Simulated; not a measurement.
Take BAs in the zinc blende structure (space group F-43m, No. 216; a = 4.783 Å) as the base. Axes: x, y, z lie along the cube axes.

All numbers come from Kohn–Sham DFT with the r2SCAN functional, run with PAW and 500 eV plane waves, scalar-relativistic without spin-orbit coupling, earlier PAW set.

Base values:

| Property | Value |
|---|---|
| Valence-band top at Γ | 0.00, 0.00, 0.00 eV |
| Smallest direct gap | 3.44 eV |
| Valley order | a point along ⟨100⟩, about 1.0 Å⁻¹ from Γ 1.38 eV |
| Pressure | 0.0 kbar |

Perturbation: biaxial strain −2.16 %, plane normal [001], relaxed out of plane (Cartesian); in-plane vectors clamped, the third vector and the atoms free.

**Question.** What happens to the valence-band top at Γ?

**Answer.** The valence-band top at Γ (three highest levels, from the VBM) becomes 0.00, 0.00, -0.35 eV (base: 0.00, 0.00, 0.00 eV).

**Question.** Predict the new smallest direct gap.

**Answer.** The smallest direct gap falls by 0.144 eV to 3.29 eV.

**Question.** Predict the new valley order.

**Answer.** The valley order (the lowest conduction-band minima on the path, energy above the VBM, named in the base's zone) changes from a point along ⟨100⟩, about 1.0 Å⁻¹ from Γ 1.38 eV to a point along [100] or [010] (equivalent by symmetry), about 1.0 Å⁻¹ from Γ 1.08 eV; a point along [001], about 1.0 Å⁻¹ from Γ 1.53 eV.

**Question.** What happens to the pressure?

**Answer.** The pressure (mean of the normal stresses, compression positive) goes from zero to 51.0 kbar.

**Question.** Estimate the effect on the ratio −ε⊥/ε∥.

**Answer.** The ratio −ε⊥/ε∥ comes out as 0.46.

No phonon test of stability was made.
